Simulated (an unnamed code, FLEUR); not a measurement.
A FLEUR input for a self-consistent single point of KF (Fm-3m, 2 atoms in the cell) (DFT, LDA (Perdew-Zunger), all-electron FLAPW (FLEUR), scalar-relativistic valence):

Input of the input generator:

```
KF crystal
&input film=f /
-0.0000000000 5.0161173711 5.0161173711
5.0161173711 -0.0000000000 5.0161173711
5.0161173711 5.0161173711 0.0000000000
1.0
1.0 1.0 1.0

2
19 0.0000000000 0.0000000000 0.0000000000
9 0.5000000000 0.5000000000 0.5000000000

&comp jspins=1 /
&exco xctyp='pz' /
&kpt div1=9 div2=9 div3=9 /
&end /
```

```xml
<?xml version="1.0" encoding="UTF-8" standalone="no"?>
<fleurInput fleurInputVersion="0.39">
   <comment>
      KF crystal                                                                                          
   </comment>
   <calculationSetup>
      <cutoffs Kmax="3.8" Gmax="15.2" GmaxXC="15.2" numbands="0"/>
      <scfLoop itmax="80" minDistance="0.00001" maxIterBroyd="99" imix="Anderson" alpha="0.05" precondParam="0.0" spinf="2.0"/>
      <coreElectrons ctail="T" frcor="F" kcrel="0" coretail_lmax="0"/>
      <xcFunctional name="pz" relativisticCorrections="F"/>
      <magnetism jspins="1"/>
      <soc l_soc="F" theta="0.0" phi="0.0" spav="F"/>
      <expertModes spex="0" secvar="F"/>
      <geometryOptimization l_f="T" forcealpha="1.0" forcemix="BFGS" epsdisp="0.00001" epsforce="0.00001"/>
      <ldaU l_linMix="F" mixParam="0.05" spinf="1.0"/>
   </calculationSetup>
   <cell>
      <bzIntegration valenceElectrons="16.0" mode="hist" fermiSmearingEnergy="0.00073499">
         <kPointListSelection listName="default-1"/>
         <!-- k-points included here -->
         <xi:include xmlns:xi="http://www.w3.org/2001/XInclude" href="kpts.xml"> </xi:include>
      </bzIntegration>
      <!-- symmetry operations included here -->
      <xi:include xmlns:xi="http://www.w3.org/2001/XInclude" href="sym.xml"> </xi:include>
      <bulkLattice scale="1.0">
         <bravaisMatrix>
            <row-1>    0.0000000000000000     5.0161173711000000     5.0161173711000000</row-1>
            <row-2>    5.0161173711000000     0.0000000000000000     5.0161173711000000</row-2>
            <row-3>    5.0161173711000000     5.0161173711000000     0.0000000000000000</row-3>
         </bravaisMatrix>
      </bulkLattice>
   </cell>
   <atomSpecies>
      <species name="Potassium (K)" element="K" atomicNumber="19">
         <mtSphere radius="2.68" gridPoints="925" logIncrement="0.013"/>
         <atomicCutoffs lmax="10" lnonsphr="8"/>
         <electronConfig flipSpins="F">
            <coreConfig>(1s1/2) (2s1/2) (2p1/2) (2p3/2)</coreConfig>
            <valenceConfig>(3s1/2) (3p1/2) (3p3/2) (4s1/2)</valenceConfig>
            <stateOccupation state="(4s1/2)" spinUp="0.5" spinDown="0.5"/>
         </electronConfig>
         <energyParameters s="4" p="4" d="3" f="4"/>
         <lo type="SCLO" l="0" n="3" eDeriv="0"/>
         <lo type="SCLO" l="1" n="3" eDeriv="0"/>
      </species>
      <species name="Fluorine (F)" element="F" atomicNumber="9">
         <mtSphere radius="1.69" gridPoints="585" logIncrement="0.019"/>
         <atomicCutoffs lmax="6" lnonsphr="4"/>
         <electronConfig flipSpins="F">
            <coreConfig>(1s1/2)</coreConfig>
            <valenceConfig>(2s1/2) (2p1/2) (2p3/2)</valenceConfig>
            <stateOccupation state="(2p1/2)" spinUp="0.8333333333333" spinDown="0.8333333333333"/>
            <stateOccupation state="(2p3/2)" spinUp="1.6666666666667" spinDown="1.6666666666667"/>
         </electronConfig>
         <energyParameters s="2" p="2" d="3" f="4"/>
      </species>
   </atomSpecies>
   <atomGroups>
      <atomGroup species="Potassium (K)">
         <relPos label="                   1">.0000000000 .0000000000 .0000000000</relPos>
         <force calculate="T" relaxXYZ="TTT"/>
      </atomGroup>
      <atomGroup species="Fluorine (F)">
         <relPos label="                   2">1.000/2.000 1.000/2.000 1.000/2.000</relPos>
         <force calculate="T" relaxXYZ="TTT"/>
      </atomGroup>
   </atomGroups>
   <output dos="F" band="F" slice="F">
      <checks vchk="F" cdinf="F"/>
      <bandDOS minEnergy="-.5*Htr" maxEnergy="0.5*Htr" sigma="0.015" storeEVData="T"/>
      <vacuumDOS vacdos="F" integ="F" star="F" nstars="0" locx1="0.0" locy1="0.0" locx2="0.0" locy2="0.0" nstm="0" tworkf="0.0"/>
      <unfoldingBand unfoldBand="F" supercellX="1" supercellY="1" supercellZ="1"/>
      <plotting iplot="0" polar="F">
         <plot TwoD="T" vec1="  1.0  0.0  0.0" vec2="  0.0  1.0  0.0" vec3="  0.0  0.0  1.0" zero="  0.0  0.0  0.0" file="plot"/>
      </plotting>
      <chargeDensitySlicing numkpt="0" minEigenval="0.0" maxEigenval="0.0" nnne="0" pallst="F"/>
      <specialOutput eonly="F"/>
      <magneticCircularDichroism mcd="F" energyLo="-10.0" energyUp="0.0"/>
   </output>
  <!-- We include the file relax.xml here to enable relaxations (see documentation) -->
  <xi:include xmlns:xi="http://www.w3.org/2001/XInclude" href="relax.xml"> <xi:fallback/> </xi:include>
</fleurInput>
```

Question: Give the unnamed-code input for the same structure, mesh, smearing and functional.

Answer: This is the input that was run; spellings and numerical settings could be chosen otherwise.

Unnamed-code input:
```yaml
crystal:
  lattice:
    - [0.00000000, 2.65441500, 2.65441500]
    - [2.65441500, 0.00000000, 2.65441500]
    - [2.65441500, 2.65441500, 0.00000000]
  atoms:
    - { symbol: K, position: [0.00000000, 0.00000000, 0.00000000] }
    - { symbol: F, position: [0.50000000, 0.50000000, 0.50000000] }
basis:
  ecutwfc: 30.9 Ry
kpoints:
  mp_grid: { grid: [9, 9, 9] }
hamiltonian:
  xc: lda
  pseudopotentials: { paw: { folder: ./paw }, kind: paw }
scf:
  occupations: { method: fermi_dirac, width: 0.0015 Ry }
output:
  forces: true
  eigenvalues: true
  stress: true
```

Basis settings and potentials, where a program has them, do not carry over. This input uses DFT, LDA (PW92), plane waves, PAW files made with PBE. LDA parametrisations can differ slightly between programs. The width in Ry is rounded to four decimals. Both were run: gap on the mesh 6.044 eV in FLEUR and 5.907 in the unnamed code.

On FLEUR: the starting cell comes from a database of computed structures (which also holds hypothetical and non-ambient phases and stackings), without a prior relaxation at this level. Values depend on the basis (sphere radii, cutoffs, local orbitals), which need not be converged.

On the unnamed code: the starting cell comes from a database of computed structures (which also holds hypothetical and non-ambient phases and stackings), without a prior relaxation at this level.
